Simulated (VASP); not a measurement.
# AgCl: stress against strain

AgCl (rock salt, Fm-3m, 20.115 Å³/atom and stress up to 0.18 GPa in the relaxed cell, cube axes along x, y and z) under an equal strain ε along x and y, with z held. PBEsol in VASP (plane waves, PAW), 480 eV, 10×10×10 Γ-centred mesh, Gaussian smearing 0.05 eV; ions are relaxed, or left where forces stay under 0.02 eV/Å, within the symmetry of each cell. Against the start cell, which lies near the measured one, the relaxed cell differs by -5.9 % in volume; the values below rest on it. Stress is positive for a compressed cell.

Here s stands for strain and y for stress xx.

```csv
strain (%),stress xx (GPa)
-3.00,?
-1.50,2.32
-1.00,1.55
-0.50,0.84
0.00,0.18
0.50,-0.43
1.00,-0.99
1.50,-1.50
```

Taking a straight line for y over the 7 complete rows: Means: s 0, y 0.281. About the means, the sum of products is -8.9050 and the sum of squares of s is 7.0000; the slope is their ratio. Least squares gives y = 0.281 - 1.2721·s. Residuals (row less fit): 0.131, -0.003, -0.077, -0.101, -0.075, 0.001, 0.127; standard error 0.105 (degrees of freedom: 5). The slope gives the elastic constants C11 + C12 = 127 ± 4 GPa (± standard error of the fit, which holds the terms cut off).

Task: Predict the withheld y at s = -3.00 from the fit, and compare with the calculation.

Result: y = 0.281 - 1.2721 × (-3.0) = 4.097 GPa. The calculation gives 5.03 GPa, 0.933 GPa above the prediction (14.3 % of the range of y in the table). The row lies outside the fitted rows, so this is an extrapolation. From the scatter of the fitted rows alone, a prediction at this place has a standard error of 0.164 GPa, so the miss is 5.7 times that.

A polynomial of degree 2 through the 12 other runs of the series gives 4.95 there, so most of the miss is curvature that the fit leaves out. Rows are the converged runs of the series near zero and its far end, less any whose ions stayed unrelaxed beside relaxed ones; series whose fitted rows scatter by over a few per cent of the range, as at a crossing or softening among them, aren't shown in this form. Most that stay on the fit to the last digits aren't either.
